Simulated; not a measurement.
Computed with PBE (plane waves to 420 eV, PAW).

Plane-averaged electrostatic potential energy along the normal, in eV from the Fermi level, for NH3 on the 1x1 (111) surface of fcc Ir, one in a 2x2 cell, started at the site 'bridge Ir-Ir (span 2.7 Å)':

| z (Å) | V (eV) |
|---|---|
| 5.49 | 5.50 |
| 5.78 | 5.50 |
| 6.07 | 5.50 |
| 6.36 | 5.50 |
| 6.64 | 5.49 |
| 6.93 | 5.46 |
| 7.22 | 5.41 |
| 7.51 | 5.30 |
| 7.80 | 5.06 |
| 8.09 | 4.51 |
| 8.38 | 3.31 |
| 8.67 | 0.61 |
| 8.96 | -6.09 |
| 9.24 | -15.71 |
| 9.53 | -22.66 |
| 9.82 | -23.38 |
| 10.11 | -17.56 |
| 10.40 | -8.45 |
| 10.69 | -2.34 |
| 10.98 | -3.38 |
| 11.27 | -11.05 |
| 11.56 | -19.84 |
| 11.84 | -24.31 |
| 12.13 | -22.09 |
| 12.42 | -14.38 |
| 12.71 | -5.50 |
| 13.00 | -1.90 |
| 13.29 | -5.32 |
| 13.58 | -14.14 |
| 13.87 | -21.94 |
| 14.16 | -24.32 |
| 14.44 | -20.02 |
| 14.73 | -11.30 |
| 15.02 | -3.51 |
| 15.31 | -2.28 |
| 15.60 | -8.14 |
| 15.89 | -17.21 |
| 16.18 | -23.24 |
| 16.47 | -22.83 |
| 16.76 | -16.11 |
| 17.04 | -6.61 |
| 17.33 | 0.11 |
| 17.62 | 2.51 |
| 17.91 | 2.67 |
| 18.20 | 0.98 |
| 18.49 | -1.02 |
| 18.78 | -2.53 |
| 19.07 | -0.60 |
| 19.36 | 1.58 |
| 19.64 | 2.17 |
| 19.93 | 2.40 |
| 20.22 | 2.50 |
| 20.51 | 2.55 |
| 20.80 | 2.57 |
| 21.09 | 2.58 |
| 21.38 | 2.58 |
| 21.67 | 2.59 |
| 21.96 | 2.59 |
| 22.24 | 2.59 |
| 22.53 | 2.59 |
| 22.82 | 2.59 |
| 23.11 | 2.59 |

Set-up: 20 atoms, 6.6 Å thick at the start under the adsorbate (thin: gaps and levels are the slab's own); mesh 6x6x1; 0.1 eV smearing; dipole correction on; 8 atoms held, the rest relaxed; no symmetry held; no spin, no spin-orbit, no U, no dispersion correction. It left the bridge and ended on top of one Ir atom, with N 2.17 Å from it. In PBE it is, or lies within 0.03 eV of, the lowest of the starts that converged.

Problem. The surface cell has an area of 25.95 Å². What dipole along the normal does the step between the two vacuum levels imply?

Solution. the top vacuum level lies 2.92 eV below the bottom one; p = −ε₀ A ΔV (ε₀ = 0.005526 e/(V·Å)) gives 0.42 e·Å a cell.
